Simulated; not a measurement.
## Ge: strain along the normal

Ge (diamond, Fd-3m, 23.909 Å³/atom at rest) under an equal strain ε in the (111) plane with the normal axis free, as in a coherent film. PBE in a plane-wave DFT program (PAW, default set), 420 eV, 14×14×14 Γ-centred mesh, Fermi-Dirac smearing 0.05 eV; ions are relaxed within the symmetry of each cell.

Here s stands for strain and y for normal strain.

| strain (%) | normal strain (%) |
|---|---|
| -1.25 | 0.45 |
| -0.83 | 0.30 |
| -0.42 | 0.15 |
| 0.00 | 0.00 |
| 0.42 | -0.16 |
| 0.83 | -0.31 |
| 1.25 | -0.46 |
| 2.50 | ? |

Fit y of the 7 rows that show it with a straight line. Means: s 0, y -0.004. About the means, the sum of products is -1.7740 and the sum of squares of s is 4.8556; the slope is their ratio. Least squares gives y = -0.004 - 0.3654·s. Residuals (row less fit): -0.003, 0.001, 0.001, 0.004, -0.003, -0.003, 0.001; standard error 0.003 (degrees of freedom: 5). The slope, -0.37 ± 0.00, is the elastic response of the normal axis.

Task: What does the fit predict for y at s = 2.50, and how far is the calculated value from it?

Result: y = -0.004 - 0.3654 × 2.50 = -0.917%. The calculation gives -0.87%, 0.047% above the prediction (3.6 % of the range of y in the table). The row lies outside the fitted rows, so this is an extrapolation. The fitted rows scatter only by rounding.

One order more, fitted to all 13 runs of the series, follows each within 0.01, so the miss is the next term of a smooth law. This level leaves no gap over 0.05 eV at strain -1.25, -0.83, -0.42, 0.00, 0.42, 0.83, 1.25, 2.50, where the mesh may be coarse. Rows are the converged runs of the series near zero and its far end; series whose fitted rows scatter by over a few per cent of the range, as at a crossing or softening among them, aren't shown in this form. Most that stay on the fit to the last digits aren't either.
